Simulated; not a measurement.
Here is the system:

```
TlBr
1.0
    0.00000     3.18288     3.30956
    3.18288     0.00000     3.30956
    3.18288     3.18288     0.00000
Tl Br
1 1
Cartesian
  0.00000   0.00000   0.00000
  3.18288   3.18288   3.30956
```

All values below come from PBEsol with spin-orbit coupling, rigid bands (plane waves, PAW). Condition of this run: biaxial stress xx = yy = 2 GPa (compression positive) (the target of the relaxation). Cell: cell and atoms relaxed with PBEsol, then loaded as said.

**Question.** What conductivity effective mass do dilute electrons have at 300 K?

**Answer.** 0.27 (x), 0.27 (y), 0.29 (z) mₑ.

**Question.** What conductivity effective mass do dilute holes have at 300 K?

**Answer.** 0.28 (x), 0.28 (y), 0.45 (z) mₑ.

**Question.** And the band gap?

**Answer.** 1.37 eV at this level; semilocal functionals usually fall short of the measured gap.

Rigid bands, one relaxation time for all states, no polarons.

TlBr under load (space group I4/mmm) is not the form stable at room temperature and pressure; it is a metastable, high-pressure, high- or low-temperature or hypothetical form.
